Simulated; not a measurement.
Effect of uniaxial strain ε_xx = +3.61 % on GeSe

Consider GeSe in the GeS type structure (space group Pnma, No. 62; a = 10.9616 Å, b = 3.8761 Å, c = 4.4314 Å; layered, stacked along the Cartesian x axis). Axes: x, y, z lie along a, b, c of the conventional cell.

Modification: uniaxial strain ε_xx = +3.61 %, all other strain components held at zero; the atoms relax in the strained cell.

Method: PBE-D3(BJ)/PAW, no spin-orbit coupling, earlier PAW set. Γ-centred 3×9×8 mesh, Fermi–Dirac width 0.05 eV.

| quantity | base | changed | shift |
|---|---|---|---|
| space group | Pnma (No. 62) | Pnma (No. 62) | – |
| shortest interatomic distance | 2.584 Å | 2.590 Å | +0.006 Å |
| energy relative to the base (free energy F) | 0 meV/atom | +6.7 meV/atom | +6.7 meV/atom |
| pressure (mean of the normal stresses, compression positive) | 0.01 GPa | -1.32 GPa | -1.33 GPa |
| band gap | 0.73 eV | 0.64 eV | -0.09 eV |
| gap character | indirect, Γ–Z (67 % along) → Γ–Z (17 % along) | indirect, k = (0, 0, 3/8) in the run's primitive reciprocal basis → Γ–Z (17 % along) | – |
| smallest direct gap | 0.93 eV | 0.86 eV | -0.07 eV |
| width of the top valence band | 1.54 eV | 1.60 eV | +0.06 eV |
| electron mass | 0.081 mₑ along a, 1.2 mₑ along b, 1.5 mₑ along c (off the special points) | 0.100 mₑ along x, 1.4 mₑ along y, 1.5 mₑ along z (off the special points) | – |
| largest internal atomic displacement | – | 0.069 Å | – |
| stress (xx, yy, zz, yz, xz, xy; compression positive) | – | (-2.17, -0.82, -0.98, 0.00, 0.00, 0.00) GPa | – |

Final structure:

```xyz
8
Lattice="11.3573 0.0000 0.0000 0.0000 3.8761 0.0000 0.0000 0.0000 4.4314" Properties=species:S:1:pos:R:3 pbc="T T T"
Ge     1.4663     0.9690     0.5203
Ge     4.2123     2.9071     2.7361
Ge     9.8910     2.9071     3.9111
Ge     7.1450     0.9690     1.6954
Se     9.6892     0.9690     2.1801
Se     7.3468     2.9071     4.3958
Se     1.6682     2.9071     2.2514
Se     4.0105     0.9690     0.0356
```

Masses are band curvatures over ±0.01 Å⁻¹ around the edge. Whether these cells are dynamically stable was not tested. The program warned that a D3 coordination switch lies within reach, so dispersion energies are less smooth here.
